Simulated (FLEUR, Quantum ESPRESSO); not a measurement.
One structure in several programs: GdCo2B2 (I4/mmm, 5 atoms in the cell)

Self-consistent single point.

```
Gd(CoB)2
1.0
    1.81305    -1.81305     4.89299
    1.81305     1.81305     4.89299
   -1.81305    -1.81305     4.89299
Gd Co B
1 2 2
Direct
  0.00000   0.00000   0.00000
  0.50000   0.25000   0.75000
  0.50000   0.75000   0.25000
  0.00000   0.34233   0.34233
  0.00000   0.65767   0.65767
```
Moments meant for the start (each program seeds them in its own way; μB, in the order of the atoms Gd Co Co B B): 7.0 0.0 0.0 0.0 0.0.

All programs got the same cell, k-point mesh and kind of occupations, and the same starting moments (in Quantum ESPRESSO's words: occupations = smearing; smearing = fermi-dirac; degauss = 0.0073499 Ry; nspin = 2; K_POINTS = automatic 7 7 7 0 0 0); potentials, basis and cutoffs are each program's usual ones.

```
code                                                                        model  largest force (eV/Å)  size of the net moment (μB/atom)           cutoff
----------------  ---------------------------------------------------------------  --------------------  --------------------------------  ---------------
Quantum ESPRESSO             PBEsol, SSSP 1.1.2 efficiency (PBE) pseudopotentials                 0.426                              1.41            50 Ry
FLEUR             PBEsol, all-electron FLAPW (FLEUR), scalar-relativistic valence                 0.369                              1.40  Kmax 4.6 1/bohr
```

The spread over the programs that give each value: largest force within 0.057 eV/Å; size of the net moment within 0.01 μB/atom.

The starting cell comes from a database of computed structures (which also holds hypothetical and non-ambient phases and stackings), without a prior relaxation at this level. Its lattice was rescaled by a random factor within 2.5 % of one. On Quantum ESPRESSO's run: Spin-orbit coupling is off. With one magnetic atom in the cell only a parallel order is possible. With U or open f shells several self-consistent states can exist. The f electrons are in the valence without U or exact exchange, which can misplace them near the Fermi level. Spin-orbit terms, which matter for f shells, are left out. With a pressure of about -15 GPa the cell is away from its equilibrium volume at this level.

**Question.** Why do the programs differ, and what cannot be compared?

**Answer.** Differences of this kind can come from the potentials, where these differ, and from what each basis and cutoff leave unconverged. The valence holds different numbers of electrons (Quantum ESPRESSO 58, FLEUR 54). The zero of total energies and Fermi levels follows the potentials and each program's conventions, so they are not compared here. FLEUR treats all electrons, but the usual bases taken here (sphere radii, linearisation, local orbitals, empty states) were not tested for convergence, so the values are no reference for the others. Site moments depend on each program's spheres or projections; the total moment of the cell does not.

Left out of this page: unnamed code (with a known weakness of the program).
